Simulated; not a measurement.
The reference is CuAu (space group P4/mmm, No. 123; a = 2.869 Å, c = 3.645 Å; relaxed with 0.1 eV smearing). Axes: x, y, z lie along a, b, c of the conventional cell.

Method: PBE, PAW, 420 eV (without spin-orbit coupling).

For the base:

| Quantity | Value |
|---|---|
| Shortest interatomic distance | 2.727 Å |
| Pressure | 0.0 GPa |
| Band gap | zero |

One thing is altered: uniaxial strain ε_xx = +3.00 %, all other strain components held at zero, atoms relaxed at fixed cell.

**Question.** What does the calculation give for the shortest interatomic distance after the change?

**Answer.** The shortest interatomic distance rises by 0.023 Å (2.727 Å → 2.750 Å).

**Question.** Predict the new energy relative to the base.

**Answer.** The energy goes up by 6.2 meV/atom.

**Question.** How does this affect the pressure?

**Answer.** The pressure (mean of the normal stresses, compression positive) goes from zero to -3.8 GPa.

**Question.** What does the calculation give for the band gap after the change?

**Answer.** The band gap is still zero.

Whether these cells are dynamically stable was not tested. The final runs are not spin-polarised.
